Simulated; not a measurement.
The starting structures come from a database of crystals and need not be the phases stable at ambient conditions.

By PBEsol, the system below comes out a metal.

Data:

```
SnSb
1.0
    4.42747     0.00000     0.00000
    0.00000     4.42747     0.00000
    2.21374    -2.21374     3.13070
Sn Sb
1 1
Direct
  0.50000   0.50000   0.00000
  0.00000   0.00000   0.00000
```

Space group of this cell: Fm-3m, rock salt. The cell is strained (all lengths scaled by 1.02); by PBEsol its mean pressure is -4.1 GPa.

The current flows along the normal of the first two printed cell vectors, the (001) plane of the conventional cell. No spin-orbit coupling; the value is a mean over 0.1 eV about the Fermi level.

Question: Estimate the ballistic conductance per area that PBEsol returns for this system.

Answer: 0.73 × 10¹⁵ S/m² for both spins.
